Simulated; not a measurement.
zinc blende CdS, (111) cell (CdS held in this type, which need not be the stable form), on its own PBE lattice.

```xyz
6
Lattice="4.1908 0.0000 0.0000 -2.0954 3.6293 0.0000 0.0000 0.0000 10.2651" Properties=species:S:1:pos:R:3 pbc="T T T"
Cd     0.0000     0.0000     0.0000
S      0.0000     0.0000     2.5663
Cd     0.0000     2.4196     3.4217
S      0.0000     2.4196     5.9880
Cd     2.0954     1.2098     6.8434
S      2.0954     1.2098     9.4097
```

Methods: PBE (plane waves to 420 eV, PAW); r2SCAN (plane waves to 500 eV, PAW); PBE with spin-orbit coupling (plane waves to 420 eV, PAW); HSE06 (plane waves to 420 eV, PAW); HSE06 with spin-orbit coupling (plane waves to 420 eV, PAW). Geometries and values that name no level are of the first. Values not marked SOC have no spin–orbit coupling; PBE gaps are too small against experiment. Its k-point mesh 9×9×3, Fermi–Dirac width 0.01 eV. HSE06 ran on meshes of its own (6×6×2); its edges and gaps are taken over the mesh and over extra points off it, mostly where PBE has its edges.

All levels ran on one geometry.

```json
[
 {"level": "PBE", "mesh": "9×9×3", "gap (eV)": "1.04", "valence edge over the mean potential (eV)": "0.90", "conduction edge (eV)": "1.94"},
 {"level": "r2SCAN", "mesh": "9×9×3", "gap (eV)": "1.49", "valence edge over the mean potential (eV)": "0.63", "conduction edge (eV)": "2.12"},
 {"level": "HSE06", "mesh": "6×6×2", "gap (eV)": "2.04", "valence edge over the mean potential (eV)": "0.26", "conduction edge (eV)": "2.30"},
 {"level": "PBE+SOC", "mesh": "9×9×3", "gap (eV)": "1.03", "valence edge over the mean potential (eV)": "0.92", "conduction edge (eV)": "1.94"},
 {"level": "HSE06+SOC", "mesh": "6×6×2", "gap (eV)": "2.02", "valence edge over the mean potential (eV)": "0.28", "conduction edge (eV)": "2.30"}
]
```
